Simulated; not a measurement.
The starting structures come from a database of crystals and need not be the phases stable at ambient conditions.

 Where the default PAW files enter, the runs use the earlier of the program's two default sets.

Given:

```
CELL_PARAMETERS angstrom
      3.68318     0.00000     0.00000
     -1.84159     3.18973     0.00000
      1.84159     1.06324     3.00730
ATOMIC_POSITIONS crystal
  Mg 0.00000 0.00000 0.00000
  S  0.00000 0.50000 0.50000
```

Space group of this cell: Fm-3m, rock salt. The cell is taken as given.

The numbers are results of r2SCAN (plane waves, PAW), not measurements.

The current runs along the normal of the first two printed vectors; no spin-orbit coupling. Scaled by the factor s: both lengths across the current (ions clamped). Meshes 12×12×12 and 12×12 across the current in all rows.

```csv
s,mean pressure (GPa),slowest mid-gap decay constant κ (1/Å)
0.98,3.3,0.250
1.00,-0.2,0.241
1.02,-3.1,?
```

Take the slope of the slowest mid-gap decay constant κ against ln s from the two given rows, extrapolate to s = 1.02, and say what the run there gives.

Slope = (0.250 − 0.241) / ln 0.98 = -0.445 1/Å. The line gives 0.241 + (-0.445) × ln 1.02 = 0.232 1/Å. The run gives 0.234 1/Å. The difference from the line is no larger than the rounding of the three values can make, so they show no clear curvature.
